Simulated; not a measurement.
The reference is KF in the rock salt structure (space group Fm-3m, No. 225; a = 5.4207 Å). Axes: x, y, z lie along the cube axes.

Computed with DFT with PBE, PAW potentials and a 420 eV plane-wave cutoff, no spin-orbit coupling.

For the base:

| Quantity | Result |
|---|---|
| Valence-band top at Γ | 0.00, 0.00, 0.00 eV |
| Band gap | 5.96 eV |
| Shortest interatomic distance | 2.710 Å |

Perturbation: tensile biaxial strain of 0.42 % in the plane normal to [111], as in epitaxy on a mismatched substrate; the out-of-plane cell vector and the atoms relax.

Problem. What happens to the valence-band top at Γ?

Solution. The valence-band top at Γ (three highest levels, from the VBM) goes from 0.00, 0.00, 0.00 eV to 0.00, -0.01, -0.01 eV.

Problem. Predict the new out-of-plane strain.

Solution. The out-of-plane strain is -0.35 %.

Problem. What happens to the in-plane stress?

Solution. The mean in-plane stress (compression positive) is -0.2 GPa.

Problem. What does the calculation give for the band gap after the change?

Solution. The band gap drops by 0.03 eV (5.96 eV → 5.93 eV).

Problem. What happens to the shortest interatomic distance?

Solution. The shortest interatomic distance increases by 0.0045 Å, from 2.710 Å to 2.715 Å.

Stability against distortions was not tested.
